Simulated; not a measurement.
Surface: wurtzite AlN(10-10), 3x2 cell, 3 double layers, lowest double layer fixed; cell 9.3 x 10.0 Å; about 6 Å thick over the host's atoms, 24 atoms held. Level of theory: PBE-D3(BJ) (plane waves to 420 eV, PAW). Sampling: 1x1x1 k points. The slab states were run without spin polarisation. A thicker slab, a larger cell or a denser mesh can move such energies by a tenth of an eV or more. Electronic energies at 0 K: ends relaxed, saddle points by climbing-image NEB or a search from the band's top, no zero-point energy. The saddle order is not shown. The ends were relaxed from one prepared geometry each.

Consider this step: CH4 dissociates at its C-H bond, C on Al and H on N (to an N site 3.2 Å from the first).

Start:

```csv
atom,x (Å),y (Å),z (Å)
Al(2),1.559,2.439,6.443
N(3),1.570,4.339,6.373
N(24),3.114,1.848,7.215
Al(25),3.114,0.093,6.978
Al(26),4.669,2.439,6.443
N(27),4.659,4.339,6.373
N(36),3.114,6.852,7.212
Al(37),3.114,5.076,7.071
C(a0),3.096,4.305,9.554
H(a1),3.123,5.365,9.238
H(a2),3.108,3.529,8.757
H(a3),2.176,4.156,10.129
H(a4),3.979,4.128,10.178
```

End:

| atom | x (Å) | y (Å) | z (Å) |
|---|---|---|---|
| Al(2) | 1.519 | 2.481 | 6.419 |
| N(3) | 1.594 | 4.356 | 6.385 |
| N(24) | 3.114 | 1.759 | 7.249 |
| Al(25) | 3.114 | -0.086 | 6.988 |
| Al(26) | 4.709 | 2.481 | 6.419 |
| N(27) | 4.635 | 4.356 | 6.385 |
| N(36) | 3.114 | 6.925 | 7.194 |
| Al(37) | 3.114 | 5.085 | 7.387 |
| C(a0) | 3.116 | 4.347 | 9.242 |
| H(a1) | 3.127 | 5.183 | 9.958 |
| H(a2) | 3.114 | 2.104 | 8.216 |
| H(a3) | 2.226 | 3.744 | 9.491 |
| H(a4) | 3.996 | 3.727 | 9.484 |

**Question.** Give the geometry at the top of the path.

**Answer.** 
```csv
atom,x (Å),y (Å),z (Å)
Al(2),1.52,2.46,6.40
N(3),1.56,4.34,6.36
N(24),3.11,1.92,7.24
Al(25),3.11,0.13,7.00
Al(26),4.71,2.46,6.40
N(27),4.67,4.34,6.36
N(36),3.11,6.80,7.23
Al(37),3.11,4.99,7.21
C(a0),3.11,3.96,9.13
H(a1),3.13,5.06,9.32
H(a2),3.11,3.00,8.15
H(a3),2.20,3.62,9.64
H(a4),3.99,3.58,9.66
```
It lies 0.42 eV over the start.
